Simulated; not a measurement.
# TiB2: pressure series

The parent structure is TiB$_{2}$ (space group P6/mmm, No. 191; a = 2.9939 Å, c = 3.1595 Å).

Cell and atoms are relaxed at each pressure.

All numbers come from plane-wave PAW DFT at the LDA level (unnamed code 420 eV), no spin-orbit coupling.

Notes on the quantities. enthalpy: H = E + PV relative to the base's energy.

```json
[
 {"variant": "base", "enthalpy": "–", "density": "4.70 g/cm³", "c/a ratio": "1.055", "shortest interatomic distance": "1.729 Å"},
 {"variant": "pressure −2 GPa", "enthalpy": "-0.10 eV/atom", "density": "4.67 g/cm³", "c/a ratio": "1.056", "shortest interatomic distance": "1.732 Å"},
 {"variant": "pressure −1 GPa", "enthalpy": "-0.05 eV/atom", "density": "4.69 g/cm³", "c/a ratio": "1.056", "shortest interatomic distance": "1.730 Å"},
 {"variant": "pressure 0.9 GPa", "enthalpy": "+0.05 eV/atom", "density": "4.72 g/cm³", "c/a ratio": "1.055", "shortest interatomic distance": "1.727 Å"},
 {"variant": "pressure 2.1 GPa", "enthalpy": "+0.11 eV/atom", "density": "[?]", "c/a ratio": "1.054", "shortest interatomic distance": "1.725 Å"},
 {"variant": "pressure 4.5 GPa", "enthalpy": "+0.23 eV/atom", "density": "4.78 g/cm³", "c/a ratio": "1.053", "shortest interatomic distance": "1.721 Å"},
 {"variant": "pressure 9 GPa", "enthalpy": "+0.45 eV/atom", "density": "4.85 g/cm³", "c/a ratio": "1.051", "shortest interatomic distance": "1.713 Å"},
 {"variant": "pressure 15 GPa", "enthalpy": "+0.75 eV/atom", "density": "4.94 g/cm³", "c/a ratio": "1.049", "shortest interatomic distance": "[?]"},
 {"variant": "pressure 22.5 GPa", "enthalpy": "+1.11 eV/atom", "density": "5.05 g/cm³", "c/a ratio": "[?]", "shortest interatomic distance": "1.693 Å"},
 {"variant": "pressure 30 GPa", "enthalpy": "+1.46 eV/atom", "density": "5.15 g/cm³", "c/a ratio": "1.043", "shortest interatomic distance": "1.683 Å"}
]
```

**Question.** Some entries are withheld; estimate them.

**Answer.** 
- pressure 2.1 GPa, density: 4.74 g/cm³
- pressure 15 GPa, shortest interatomic distance: 1.704 Å
- pressure 22.5 GPa, c/a ratio: 1.046

TiB$_{2}$ has no gap here; the final runs use a Γ-centred 13 × 13 × 10 k-mesh. Load acts through the strain it causes; cell and atoms are relaxed under it. Stability against distortions was not tested. Competing high-pressure phases were not computed. The final runs are not spin-polarised.
